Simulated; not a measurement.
**Zr2Si (I4/mcm, No. 140, 6 atoms in the primitive cell, a and c of the conventional cell; start mp-1278): properties by level of theory**

| level (code) | lattice parameter a (Å) | c axis length (Å) |
|---|---|---|
| LDA | 6.496 | ___ |
| PBE | 6.624 | 5.314 |
| PBE-D3(BJ) | ___ | 5.254 |
| r²SCAN | 6.630 | ___ |
| r²SCAN-D4 | ___ | ___ |

Question: Some entries are withheld; supply them.

Answer: 
- LDA, c axis length (Å): 5.242
- PBE-D3(BJ), lattice parameter a (Å): 6.544
- r²SCAN, c axis length (Å): 5.296
- r²SCAN-D4, lattice parameter a (Å): 6.617
- r²SCAN-D4, c axis length (Å): 5.288

Caveats: the relaxation could not lower the start's symmetry, so the cell can be a saddle point above a distorted one (LDA, PBE, PBE-D3(BJ), r²SCAN, r²SCAN-D4). The program's density-functional and Hartree–Fock values are scalar-relativistic unless marked +SOC, with PAW data made under PBE.

The computed numbers hold no vibrational or temperature effects.

A start named mp-… is a Materials Project structure, which need not be a measured phase.
